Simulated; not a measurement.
**ZrO2: element substitutions**

Start from ZrO2 (space group P2_1/c, No. 14).

```cif
data_O8Zr4
_chemical_formula_sum 'Zr4 O8'
_space_group_name_H-M_alt 'P 1'
_space_group_IT_number 1
_cell_length_a 5.18930
_cell_length_b 5.24180
_cell_length_c 5.37902
_cell_angle_alpha 90.000
_cell_angle_beta 99.669
_cell_angle_gamma 90.000
loop_
_space_group_symop_operation_xyz
  'x, y, z'
loop_
_atom_site_label
_atom_site_type_symbol
_atom_site_fract_x
_atom_site_fract_y
_atom_site_fract_z
_atom_site_occupancy
Zr1 Zr 0.27571 0.04384 0.21016 1
Zr2 Zr 0.72429 0.54384 0.28984 1
Zr3 Zr 0.72429 0.95616 0.78984 1
Zr4 Zr 0.27571 0.45616 0.71016 1
O1 O 0.06488 0.32613 0.35022 1
O2 O 0.93512 0.82613 0.14978 1
O3 O 0.93512 0.67387 0.64978 1
O4 O 0.06488 0.17387 0.85022 1
O5 O 0.45109 0.75674 0.47528 1
O6 O 0.54891 0.25674 0.02472 1
O7 O 0.54891 0.24326 0.52472 1
O8 O 0.45109 0.74326 0.97528 1
```

Each row replaces one element on all its sites; cell and atoms are relaxed.

Levels (PAW, earlier PAW set): PBE (420 eV, no spin-orbit coupling); r2SCAN (500 eV, no spin-orbit coupling).

The base cell above is that of PBE; each level relaxes its own structures.

```tsv
case	shortest interatomic distance, PBE	shortest interatomic distance, r2SCAN
O → F	215.3 pm	?
Zr → Ti	186.8 pm	?
Zr → Hf	205.2 pm	204.1 pm
```

**Question.** Complete the table.

**Answer.** 
- O → F, shortest interatomic distance, r2SCAN: 214.5 pm
- Zr → Ti, shortest interatomic distance, r2SCAN: 186.5 pm

PBE lies above r2SCAN in every row, by 0.3 pm to 1.1 pm. They put the cases in the same order.

Stability against distortions was not tested. As relaxed here, ZrF2 is a hypothetical phase, not in the database extracts checked. The final runs are not spin-polarised. This is not the structure that TiO2 has at room temperature and ambient pressure.
